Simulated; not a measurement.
A structure of (SiC)5/(AlN)5 wurtzite (10-10) superlattice on AlN (SiC held in this type, which need not be the stable form) off equilibrium:

```yaml
crystal:
  lattice:
    - [3.13023, 0.00000, 0.00000]
    - [0.00000, 5.01815, 0.00000]
    - [0.00000, 0.00000, 26.92114]
  atoms:
    - { symbol: Si, position: [0.00000, 0.00000, 0.00000] }
    - { symbol: C, position: [0.00000, 0.37600, 0.00000] }
    - { symbol: Si, position: [0.50000, 0.50000, 0.03310] }
    - { symbol: C, position: [0.50000, 0.87600, 0.03310] }
    - { symbol: Si, position: [0.50000, 0.00000, 0.09930] }
    - { symbol: C, position: [0.50000, 0.37600, 0.09930] }
    - { symbol: Si, position: [0.00000, 0.50000, 0.13240] }
    - { symbol: C, position: [0.00000, 0.87600, 0.13240] }
    - { symbol: Si, position: [0.00000, 0.00000, 0.19861] }
    - { symbol: C, position: [0.00000, 0.37600, 0.19861] }
    - { symbol: Si, position: [0.50000, 0.50000, 0.23171] }
    - { symbol: C, position: [0.50000, 0.87600, 0.23171] }
    - { symbol: Si, position: [0.50000, 0.00000, 0.29791] }
    - { symbol: C, position: [0.50000, 0.37600, 0.29791] }
    - { symbol: Si, position: [0.00000, 0.50000, 0.33101] }
    - { symbol: C, position: [0.00000, 0.87600, 0.33101] }
    - { symbol: Si, position: [0.00000, 0.00000, 0.39721] }
    - { symbol: C, position: [0.00000, 0.37600, 0.39721] }
    - { symbol: Si, position: [0.50000, 0.50000, 0.43031] }
    - { symbol: C, position: [0.50000, 0.87600, 0.43031] }
    - { symbol: Al, position: [0.50000, 0.00000, 0.49698] }
    - { symbol: N, position: [0.50000, 0.37600, 0.49698] }
    - { symbol: Al, position: [0.00000, 0.50000, 0.53055] }
    - { symbol: N, position: [0.00000, 0.87600, 0.53055] }
    - { symbol: Al, position: [0.00000, 0.00000, 0.59768] }
    - { symbol: N, position: [0.00000, 0.37600, 0.59768] }
    - { symbol: Al, position: [0.50000, 0.50000, 0.63124] }
    - { symbol: N, position: [0.50000, 0.87600, 0.63124] }
    - { symbol: Al, position: [0.50000, 0.00000, 0.69837] }
    - { symbol: N, position: [0.50000, 0.37600, 0.69837] }
    - { symbol: Al, position: [0.00000, 0.50000, 0.73194] }
    - { symbol: N, position: [0.00000, 0.87600, 0.73194] }
    - { symbol: Al, position: [0.00000, 0.00000, 0.79907] }
    - { symbol: N, position: [0.00000, 0.37600, 0.79907] }
    - { symbol: Al, position: [0.50000, 0.50000, 0.83264] }
    - { symbol: N, position: [0.50000, 0.87600, 0.83264] }
    - { symbol: Al, position: [0.50000, 0.00000, 0.89977] }
    - { symbol: N, position: [0.50000, 0.37600, 0.89977] }
    - { symbol: Al, position: [0.00000, 0.50000, 0.93333] }
    - { symbol: N, position: [0.00000, 0.87600, 0.93333] }
```

All values below come from PBE (plane waves to 420 eV, PAW). Spin–orbit coupling is left out. Its k-point mesh 8×5×1, Fermi–Dirac width 0.01 eV.

Question: What forces act on the atoms (eV/Å, in the order given), and what is the pressure?

Answer: 
```csv
atom,Fx,Fy,Fz
Si1,0.000,0.203,-0.373
C2,0.000,-0.499,1.391
Si3,0.000,-0.662,-0.364
C4,0.000,-0.012,-0.723
Si5,0.000,0.075,0.221
C6,0.000,0.202,0.311
Si7,0.000,-0.242,-0.130
C8,0.000,0.123,-0.250
Si9,0.000,-0.122,0.132
C10,0.000,0.149,0.192
Si11,0.000,-0.122,-0.132
C12,0.000,0.149,-0.192
Si13,0.000,-0.242,0.130
C14,0.000,0.123,0.250
Si15,0.000,0.075,-0.221
C16,0.000,0.202,-0.311
Si17,0.000,-0.662,0.364
C18,0.000,-0.012,0.723
Si19,0.000,0.203,0.373
C20,0.000,-0.499,-1.391
Al21,0.000,-0.421,0.801
N22,0.000,0.854,-0.972
Al23,0.000,0.069,0.127
N24,0.000,0.391,0.520
Al25,0.000,-0.494,-0.089
N26,0.000,0.329,-0.139
Al27,0.000,-0.293,0.034
N28,0.000,0.363,0.082
Al29,0.000,-0.369,-0.019
N30,0.000,0.358,-0.034
Al31,0.000,-0.369,0.019
N32,0.000,0.358,0.034
Al33,0.000,-0.293,-0.034
N34,0.000,0.363,-0.082
Al35,0.000,-0.494,0.089
N36,0.000,0.329,0.139
Al37,0.000,0.069,-0.127
N38,0.000,0.391,-0.520
Al39,0.000,-0.421,-0.801
N40,0.000,0.854,0.972
```

Pressure: 0.25 GPa.
